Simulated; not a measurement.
Base system: GaSb in the zinc blende structure (space group F-43m, No. 216; a = 6.111 Å). Axes: x, y, z lie along the cube axes.

All numbers come from PBEsol, no spin-orbit coupling.

For the base:

| Property | Result |
|---|---|
| Shortest interatomic distance | 2.646 Å |

Perturbation: a free-standing slab of 5 layers (10 atoms, 2 a layer) is cut normal to [110], with 15 Å of vacuum and the in-plane cell held at bulk.

Task: Predict the new valence-band top at Γ.

Result: The valence-band top at Γ (three highest levels, from the VBM) is 0.00, -0.37, -0.63 eV.

Task: Estimate the effect on the excess energy per area of both faces.

Result: The excess energy per area of both faces (slab less bulk energy over the cell's area: twice a surface energy) amounts to 1.1 J/m² (uncertain by up to 0.06 J/m²).

Task: What does the calculation give for the shortest interatomic distance after the change?

Result: The shortest interatomic distance shrinks by 0.031 Å, from 2.646 Å to 2.615 Å.

The excess energy carries the mismatch between the slab's and the bulk's meshes. Spin-orbit coupling, missing from the scalar runs, can matter with Sb. The levels and masses belong to the bands next to the band gap. No phonon test of stability was made. The final runs are not spin-polarised.
